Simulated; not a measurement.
This input is the reference run, SnO₂ in the rutile structure (space group P4_2/mnm, No. 136), computed with Kohn–Sham DFT with the PBE functional, run with PAW and 420 eV plane waves, spin-orbit coupling left out:

Input:
```yaml
crystal:
  lattice:
    - [4.8275544164, 0, 0]
    - [0, 4.8275544164, 0]
    - [0, 0, 3.2381544983]
  atoms:
    - { symbol: Sn, position: [0, 0, 0] }
    - { symbol: Sn, position: [0.5, 0.5, 0.5] }
    - { symbol: O, position: [0.3065783265, 0.3065783265, 0] }
    - { symbol: O, position: [0.8065783265, 0.1934216735, 0.5] }
    - { symbol: O, position: [0.1934216735, 0.8065783265, 0.5] }
    - { symbol: O, position: [0.6934216735, 0.6934216735, 0] }
basis: { ecutwfc: 420, ecutrho_ratio: 4, xc_grid: 2, fft_grid_basis: typed }
kpoints: { mp_grid: { grid: [10, 10, 14] } }
hamiltonian:
  xc: pbe
  dispersion: none
  pseudopotentials: { kind: paw }
scf: { occupations: { method: fermi_dirac, width: 0.0259 }, convergence: { dr2_threshold: 0.0000000006 } }
output: { forces: true, stress: true }
checkpoint: { write: state.ck, write_every: 1000 }
```

**Question.** Write the input for this change: hole doping at 5.0×10^21 cm⁻³ (0.377 per cell), with a uniform compensating background and a 300 K Fermi–Dirac width, the atoms relaxed at fixed cell to forces below 0.005 eV/Å in at most 30 steps.

**Answer.** 
Input:
```yaml
crystal:
  lattice:
    - [4.8275544164, 0, 0]
    - [0, 4.8275544164, 0]
    - [0, 0, 3.2381544983]
  atoms:
    - { symbol: Sn, position: [0, 0, 0] }
    - { symbol: Sn, position: [0.5, 0.5, 0.5] }
    - { symbol: O, position: [0.3065783265, 0.3065783265, 0] }
    - { symbol: O, position: [0.8065783265, 0.1934216735, 0.5] }
    - { symbol: O, position: [0.1934216735, 0.8065783265, 0.5] }
    - { symbol: O, position: [0.6934216735, 0.6934216735, 0] }
basis: { ecutwfc: 420, ecutrho_ratio: 4, xc_grid: 2, fft_grid_basis: typed }
kpoints: { mp_grid: { grid: [10, 10, 14] } }
hamiltonian:
  xc: pbe
  dispersion: none
  pseudopotentials: { kind: paw }
total_charge: 0.377331
scf: { occupations: { method: fermi_dirac, width: 0.0259 }, convergence: { dr2_threshold: 0.0000000006 } }
relax: { f_tol: 0.005, max_steps: 30 }
output: { forces: true, stress: true }
checkpoint: { write: state.ck, write_every: 1000 }
```
This is the input that was run.

Carriers are added with a uniform compensating background; total energy and stress of such cells depend on the potential's zero and are not compared; many-body gap narrowing is missing at this level. The run is not spin-polarised, and stability against magnetism or distortions was not tested.
